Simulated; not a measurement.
```xyz
36
Lattice="4.0642 0.0000 0.0000 0.0000 5.7418 0.0000 0.0000 0.0000 36.4003" Properties=species:S:1:pos:R:3 pbc="T T T"
Mg     0.0000     0.1609     0.0000
S      2.0321     1.5574     0.0000
Zn     2.0321     2.8708     1.9788
Se     0.0000     4.2989     2.0351
Zn     0.0000    -0.0102     4.0512
Se     2.0321     1.4274     4.0122
Zn     2.0321     2.8625     6.0446
Se     0.0000     4.2940     6.0673
Zn     0.0000    -0.0060     8.0858
Se     2.0321     1.4260     8.0738
Zn     2.0321     2.8635    10.1006
Se     0.0000     4.2954    10.1067
Zn     0.0000    -0.0069    12.1293
Se     2.0321     1.4252    12.1259
Zn     2.0321     2.8636    14.1510
Se     0.0000     4.2957    14.1526
Zn     0.0000    -0.0071    16.1763
Se     2.0321     1.4251    16.1756
Zn     2.0321     2.8636    18.2001
Se     0.0000     4.2958    18.2001
Zn     0.0000    -0.0071    20.2240
Se     2.0321     1.4251    20.2247
Zn     2.0321     2.8636    22.2493
Se     0.0000     4.2957    22.2477
Zn     0.0000    -0.0069    24.2709
Se     2.0321     1.4252    24.2744
Zn     2.0321     2.8635    26.2997
Se     0.0000     4.2954    26.2936
Zn     0.0000    -0.0060    28.3144
Se     2.0321     1.4260    28.3264
Zn     2.0321     2.8625    30.3557
Se     0.0000     4.2940    30.3329
Zn     0.0000    -0.0102    32.3491
Se     2.0321     1.4274    32.3880
Zn     2.0321     2.8708    34.4215
Se     0.0000     4.2989    34.3652
```

Level of theory: PBE (plane waves to 420 eV, PAW). No spin–orbit coupling; PBE gaps are too small against experiment. Its k-point mesh 6×4×1, Fermi–Dirac width 0.01 eV.

Problem. This cell holds two materials in layers. Name them, and give its gap.

Solution. A (110) superlattice of 1 layers of MgS and 17 of ZnSe (both in the zinc blende type), in-plane lattice that of GaAs; the cell holds Mg1S1Zn17Se17 (MgS held in this type, which need not be the stable form); the substrate's cell, relaxed on its own mesh, departs from cubic by 0.1 %.
The strain of bulk MgS held on this lattice, in plane and along the normal is +0.87 and +0.77 %, then -0.69 % and the PBE gap of the superlattice over the mesh and listed points off it comes out as 1.21 eV.
